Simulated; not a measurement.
Structures of equal composition on the (100) surface of rock-salt TiN: Cr on all Ti sites of the second plane; Cr on all Ti sites of the top plane. The slabs share one bottom face, and each structure is named by its start. These are constructed structures in small cells; real faces may alloy, dewet or reconstruct in larger ones, and not all known structures of the face are among them. Slabs of about 13 Å with all that they carry, Fermi-Dirac smearing of 0.1 eV. Bottom of the slabs: a bare face, its two planes held. Relaxed from the named starts with such symmetry as they have, on meshes of like density; energies extrapolated to zero smearing; no spin-orbit coupling, no U. Spin-polarised runs, if any, are marked in brackets, and their order is one that fits the cell; the others ran without spin.

Host crystal: rock-salt TiN, a metal or without a clear band gap (PBE).

Computed with PBE (plane waves to 420 eV, PAW).

**Question.** Rank these by energy per 1x1 cell (lowest first), as PBE gives it.

**Answer.** Cr on all Ti sites of the second plane (0.000 eV [spin, 2.0 μB a cell]), Cr on all Ti sites of the top plane (0.485 eV [spin, 2.6 μB a cell])
